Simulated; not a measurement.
Step 4 of a relaxation of a melt-quenched model of amorphous In9Ga9Zn9O38Sn. It is a model cell: composition and starting density were chosen by hand, and all elements were melted together.

```
Ga9In9SnZn9O38
1.0
    9.32488     0.11841    -0.17655
    0.11841     9.36000    -0.17288
   -0.17655    -0.17288     9.58647
In Ga Zn O Sn
9 9 9 38 1
Direct
  0.42900   0.56856   0.12417
  0.86641   0.88959   0.86710
  0.47642   0.87555   0.97547
  0.37517   0.95371   0.28533
  0.67726   0.43201   0.34037
  0.07358   0.18507   0.28785
  0.16027   0.08364   0.94567
  0.16885   0.77099   0.72583
  0.86367   0.55290   0.66365
  0.01185   0.55330   0.26478
  0.63286   0.11707   0.79121
  0.76660   0.94482   0.20520
  0.77807   0.12839   0.46605
  0.11712   0.80022   0.11817
  0.52192   0.61318   0.79813
  0.17469   0.51536   0.52142
  0.86321   0.22103   0.02335
  0.44634   0.66941   0.49280
  0.79526   0.60225   0.03455
  0.33952   0.03857   0.58428
  0.94617   0.79504   0.46168
  0.55153   0.34197   0.59759
  0.37176   0.30527   0.83198
  0.36723   0.32295   0.35315
  0.03194   0.14858   0.67184
  0.65391   0.87720   0.58851
  0.52811   0.18788   0.09883
  0.15772   0.26827   0.80229
  0.53769   0.62010   0.32544
  0.38063   0.45668   0.51736
  0.37539   0.74899   0.81673
  0.29039   0.13638   0.39581
  0.85570   0.12386   0.19467
  0.75225   0.06217   0.64454
  0.38531   0.09517   0.96432
  0.15100   0.40861   0.33634
  0.93585   0.10197   0.87122
  0.30903   0.45507   0.97168
  0.78303   0.92348   0.39924
  0.11010   0.54366   0.71617
  0.53479   0.42313   0.78680
  0.45957   0.88543   0.48145
  0.97137   0.57506   0.46710
  0.33027   0.77873   0.13793
  0.97021   0.17604   0.48134
  0.16305   0.00873   0.16434
  0.83056   0.48058   0.19885
  0.67473   0.21821   0.95830
  0.04860   0.28742   0.06861
  0.58815   0.65406   0.99055
  0.07059   0.59849   0.07996
  0.60845   0.67661   0.63100
  0.24696   0.70252   0.52277
  0.74467   0.40489   0.55178
  0.91388   0.78020   0.67413
  0.56620   0.98300   0.16652
  0.46746   0.16846   0.68938
  0.17629   0.99140   0.68935
  0.04432   0.75955   0.29068
  0.87975   0.48421   0.87673
  0.64024   0.92245   0.83703
  0.83649   0.81646   0.07139
  0.09415   0.85237   0.92718
  0.61481   0.21811   0.39787
  0.49007   0.36253   0.19858
  0.09499   0.44749   0.92272
```

All values below come from PBE, scalar-relativistic without spin-orbit coupling (plane waves to 420 eV, PAW). Sampling: the zone centre alone; Fermi-Dirac width 0.02 eV; no spin polarisation.

### Question
What forces act on the atoms?

### Answer

| atom | Fx | Fy | Fz |
|---|---|---|---|
| In1 | 0.00 | -0.02 | -0.11 |
| In2 | 0.11 | -0.12 | -0.04 |
| In3 | -0.09 | 0.04 | 0.00 |
| In4 | -0.03 | 0.00 | -0.01 |
| In5 | 0.11 | 0.03 | -0.01 |
| In6 | 0.15 | -0.03 | 0.21 |
| In7 | 0.20 | -0.09 | 0.01 |
| In8 | -0.01 | 0.00 | -0.01 |
| In9 | 0.07 | 0.02 | -0.11 |
| Ga10 | -0.07 | 0.04 | 0.16 |
| Ga11 | -0.10 | 0.03 | -0.05 |
| Ga12 | -0.08 | -0.16 | 0.04 |
| Ga13 | -0.01 | 0.08 | 0.07 |
| Ga14 | -0.05 | 0.04 | -0.07 |
| Ga15 | -0.06 | 0.07 | 0.18 |
| Ga16 | -0.18 | 0.05 | 0.06 |
| Ga17 | -0.01 | -0.09 | -0.05 |
| Ga18 | -0.13 | 0.06 | -0.09 |
| Zn19 | -0.15 | 0.09 | 0.07 |
| Zn20 | -0.05 | -0.01 | 0.04 |
| Zn21 | 0.07 | -0.07 | 0.01 |
| Zn22 | 0.08 | -0.15 | 0.01 |
| Zn23 | 0.07 | -0.04 | 0.02 |
| Zn24 | -0.03 | -0.13 | 0.00 |
| Zn25 | 0.00 | -0.04 | -0.04 |
| Zn26 | 0.06 | 0.07 | 0.01 |
| Zn27 | -0.11 | -0.08 | -0.14 |
| O28 | 0.04 | -0.06 | -0.06 |
| O29 | -0.01 | 0.01 | 0.02 |
| O30 | 0.01 | -0.01 | -0.02 |
| O31 | 0.04 | 0.02 | -0.05 |
| O32 | -0.04 | 0.01 | -0.02 |
| O33 | 0.00 | 0.05 | -0.01 |
| O34 | -0.01 | -0.01 | -0.01 |
| O35 | 0.01 | -0.11 | 0.02 |
| O36 | 0.01 | -0.03 | 0.00 |
| O37 | -0.07 | 0.04 | 0.07 |
| O38 | -0.32 | -0.04 | -0.08 |
| O39 | -0.03 | 0.03 | -0.06 |
| O40 | 0.02 | -0.20 | 0.16 |
| O41 | 0.06 | 0.01 | -0.03 |
| O42 | 0.06 | 0.00 | 0.04 |
| O43 | -0.01 | 0.04 | -0.03 |
| O44 | 0.05 | 0.05 | 0.02 |
| O45 | -0.03 | -0.01 | -0.10 |
| O46 | -0.04 | 0.05 | -0.02 |
| O47 | 0.01 | -0.04 | -0.02 |
| O48 | 0.10 | 0.10 | 0.07 |
| O49 | -0.10 | -0.10 | 0.07 |
| O50 | -0.03 | 0.01 | -0.03 |
| O51 | 0.01 | -0.02 | 0.04 |
| O52 | -0.07 | 0.02 | 0.06 |
| O53 | 0.09 | 0.01 | -0.07 |
| O54 | 0.04 | -0.04 | 0.04 |
| O55 | -0.04 | 0.02 | 0.02 |
| O56 | 0.07 | 0.00 | 0.00 |
| O57 | 0.01 | 0.06 | 0.00 |
| O58 | 0.06 | 0.09 | -0.01 |
| O59 | 0.11 | 0.01 | -0.03 |
| O60 | -0.29 | 0.06 | -0.13 |
| O61 | 0.00 | 0.01 | 0.00 |
| O62 | 0.01 | 0.09 | 0.05 |
| O63 | -0.01 | 0.00 | 0.09 |
| O64 | 0.00 | -0.02 | -0.07 |
| O65 | -0.03 | 0.07 | 0.03 |
| Sn66 | 0.58 | 0.19 | -0.09 |
(forces in eV/Å)
